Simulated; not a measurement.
# V: alloy series

Take V in the bcc (W type) structure (space group Im-3m, No. 229; a = 2.959 Å) as the base.

The other end (x = 1) is Sc in the bcc (W type) structure (space group Im-3m, No. 229; a hypothetical phase, not in the database extracts checked): 23.87 Å³/atom, gap zero; this end may not be an ambient phase.

Sc replaces a fraction x of V; each row is one arrangement (x, atoms in the cell, starting space group or random), fully relaxed.

The values are results of PBEsol (PAW; 420 eV plane waves; scalar-relativistic without spin-orbit coupling), earlier PAW set, not measurements.

Notes on the quantities. mixing energy: to 0.01 eV only: unlike meshes or grids; against an end that may be hypothetical; deviation of the volume from the linear: Vegard-type) interpolation.

```csv
change,mixing energy,deviation of the volume from the linear,shortest interatomic distance
base,–,–,256.3 pm
"x(Sc) = 0.25, 4 atoms, P4/mmm",+0.33 eV/atom,-5.4 %,268.1 pm
"x(Sc) = 0.5, 4 atoms, Fd-3m",+0.31 eV/atom,-7.5 %,280.7 pm
"x(Sc) = 0.5, 4 atoms, P2_1/m",+0.19 eV/atom,-4.5 %,249.0 pm
"x(Sc) = 0.667, 3 atoms, I4/mmm",+0.15 eV/atom,+1.4 %,284.1 pm
"x(Sc) = 0.75, 4 atoms, P4/mmm",+0.13 eV/atom,+0.8 %,284.0 pm
```

The magnetic state is the one reached from the starting moments; the real material's order can differ, and small cells can't hold many antiferromagnetic ones. These are small ordered cells, not random alloys; other orderings at the same x differ. Stability against distortions was not tested. Starting moments died away, wholly or in part, for x(Sc) = 0.25, 4 atoms, P4/mmm, the base, x(Sc) = 0.5, 4 atoms, Fd-3m and x(Sc) = 0.5, 4 atoms, P2_1/m; another magnetic solution may exist. Spin-polarised in the final run: Sc2V and Sc3V; the other runs are not. Sc has a high density of states at the Fermi level and may be magnetic at this level.
